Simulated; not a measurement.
Ba with two functionals, x(Ca) = 0.75, 4 atoms, P4/mmm

The parent structure is Ba in the bcc (W type) structure (space group Im-3m, No. 229; a = 5.0200 Å).

(Cell as relaxed with PBE.)

Levels (PAW): PBE (420 eV, scalar-relativistic without spin-orbit coupling); r2SCAN (500 eV, scalar-relativistic without spin-orbit coupling).

Each level relaxes its own structure.

```
base                      PBE    r2SCAN
-------------------  --------  --------
volume per atom      63.25 Å³  65.11 Å³
lattice parameter a   5.020 Å   5.069 Å
band gap                 zero      zero
```

One thing is altered: Ca replaces 75.0 % of the Ba, ordered in a cell of 4 atoms (starting symmetry P4/mmm) and fully relaxed.

```csv
quantity,PBE,r2SCAN
mixing energy (to 0.01 eV only: unlike meshes or grids),+0.01 eV/atom,(withheld)
shortest interatomic distance,3.820 Å,(withheld)
band gap,zero,(withheld)
```

Task: Predict the r2SCAN column.

Result: 
- mixing energy (to 0.01 eV only: unlike meshes or grids), r2SCAN: +0.02 eV/atom
- shortest interatomic distance, r2SCAN: 3.847 Å
- band gap, r2SCAN: zero

PBE's shortest interatomic distance lies 0.027 Å below r2SCAN's (0.7 %); the two agree on the band gap. Neither level is exact; r2SCAN is the comparison here, not a measurement.

These are small ordered cells, not random alloys; other orderings at the same x differ. Whether these cells are dynamically stable was not tested. This is not the structure that Ca has at room temperature and ambient pressure.
